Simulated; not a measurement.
## Al₃BC (P6₃/mmc, No. 194, 10 atoms in the cell; start mp-1228446)

All values below come from dielectric-dependent PBEsol hybrid (plane waves, PAW).

Settings: plane-wave cutoff 460 eV, 9×9×2 k mesh (along the axes of the cell as run), Fermi–Dirac smearing 0.01 eV, exact-exchange fraction 0.083 as found, scalar-relativistic PAW data made under PBE.

Cell (relaxed with PBEsol):

```
CELL_PARAMETERS angstrom
      3.48506     0.00000     0.00000
     -1.74253     3.01815     0.00000
      0.00000     0.00000    11.49983
ATOMIC_POSITIONS crystal
  Al 0.66667 0.33333 0.92425
  Al 0.33333 0.66667 0.07575
  Al 0.33333 0.66667 0.42425
  Al 0.66667 0.33333 0.57575
  Al 0.00000 0.00000 0.75000
  Al 0.00000 0.00000 0.25000
  B  0.00000 0.00000 0.00000
  B  0.00000 0.00000 0.50000
  C  0.33333 0.66667 0.25000
  C  0.66667 0.33333 0.75000
```

For Al₃BC (P6₃/mmc, No. 194, 10 atoms in the cell; start mp-1228446), the band gap comes out as 0.77 eV (indirect) and the smallest direct gap on the k points sampled comes out as 2.04 eV.

Note: cell and atoms aren't relaxed at this level (pressure -0.8 GPa).

Computed values are for the static lattice.

A start named mp-… is a Materials Project structure, which need not be a measured phase.

The program is a code for electronic structure.
